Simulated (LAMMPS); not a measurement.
System: a symmetric tilt boundary about [001] in Cu3Au (L1_2), boundary plane (410).

Method: classical MD, pair style eam, the elements' _u3.eam files (universal-3 set of Foiles, Baskes and Daw); code LAMMPS.

Σ17, energy 0.59 J/m² at 0 K; heated in steps, 60 ps sampled at each, free outer surfaces; steps at which the grains lost their crystalline order are left out. "Disordered" here means loss of the crystal structure, not mixing of Cu and Au over the sites: the runs are too short for the grains to lose their L1_2 chemical order, which real Cu3Au loses well below the upper temperatures here.

```json
[
 {"T (K)": "600", "disordered width (Å)": "1.7", "disordered share in the grains": "0.00"},
 {"T (K)": "840", "disordered width (Å)": "3.1", "disordered share in the grains": "0.00"},
 {"T (K)": "960", "disordered width (Å)": "[?]", "disordered share in the grains": "0.00"},
 {"T (K)": "1080", "disordered width (Å)": "[?]", "disordered share in the grains": "0.01"}
]
```

Question: Complete the blanks.

Answer: 
- 1080, disordered width (Å): 10.9
- 960, disordered width (Å): 5.3
